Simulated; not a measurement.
A structure of InN 2H (hh) (a stacking that need not occur in nature) off equilibrium:

```xyz
4
Lattice="3.5701 0.0000 0.0000 -1.7850 3.0918 0.0000 0.0000 0.0000 5.8299" Properties=species:S:1:pos:R:3 pbc="T T T"
In     0.0000     0.0000     0.0000
N      0.0000     0.0000     2.1862
In     0.0000     4.1224     2.9150
N      0.0000     4.1224     5.1012
```

Level of theory: PBE (plane waves to 420 eV, PAW). Spin–orbit coupling is left out. Its k-point mesh 12×12×6, Fermi–Dirac width 0.01 eV.

Problem. What forces act on the atoms (eV/Å, in the order given), and what is the pressure?

Solution. 
```json
[
 {"atom": "In1", "Fx": "0.000", "Fy": "0.000", "Fz": "-0.081"},
 {"atom": "N2", "Fx": "0.000", "Fy": "0.000", "Fz": "0.081"},
 {"atom": "In3", "Fx": "0.000", "Fy": "0.000", "Fz": "-0.081"},
 {"atom": "N4", "Fx": "0.000", "Fy": "0.000", "Fz": "0.081"}
]
```

Pressure: -0.16 GPa.
